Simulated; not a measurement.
Take NbN in the rock salt structure (space group Fm-3m, No. 225; relaxed with 0.1 eV smearing) as the base.

```
NbN
1.0
    0.00000     2.21103     2.21103
    2.21103     0.00000     2.21103
    2.21103     2.21103     0.00000
N Nb
1 1
Cartesian
  0.00000   0.00000   0.00000
  2.21103   2.21103   2.21103
```

Cartesian axes are those of the cell as printed.

The values are results of plane-wave PAW DFT at the PBE level (unnamed code 420 eV), without spin-orbit coupling, not measurements.

Base values:

* **Band gap**: zero
* **Pressure**: 0.0 GPa
* **Shortest interatomic distance**: 2.211 Å

Perturbation: the cell is stretched by 3.30 % along z with no lateral relaxation, atoms relaxed at fixed cell.

Question: What happens to the band gap?

Answer: The band gap stays zero.

Question: What happens to the energy relative to the base?

Answer: The energy grows by 20 meV/atom.

Question: Predict the new pressure.

Answer: The pressure (mean of the normal stresses) goes from zero to -8.6 GPa.

Question: Estimate the effect on the shortest interatomic distance.

Answer: The shortest interatomic distance remains 2.211 Å.

The change is an imposed strain. Relaxations started from symmetric cells, and stability against distortions was not tested. All final runs are without spin polarisation.
